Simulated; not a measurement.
Terminations of the (211) face of tetragonal MoSi2 against the chemical potential of Mo. Δμ(Mo) runs from -1.49 eV (Si-rich) to 0 (Mo-rich), a span set by the bulk's formation energy; reservoirs: bcc Mo, silicon. Values are surface energies in J/m², without vibrational terms. Labels give the top and bottom planes; other terminations than these are not in the comparison.

Method: PBE (plane waves to 420 eV, PAW).

Terminations: Si / Si (stoichiometric); Mo / Mo (excess 1 Mo).

Problem. Which termination is lowest at each limit, and at what surface energy?

Solution. Si-rich: Si / Si (stoichiometric), 2.27 J/m²; Mo-rich: Si / Si (stoichiometric), 2.27 J/m².
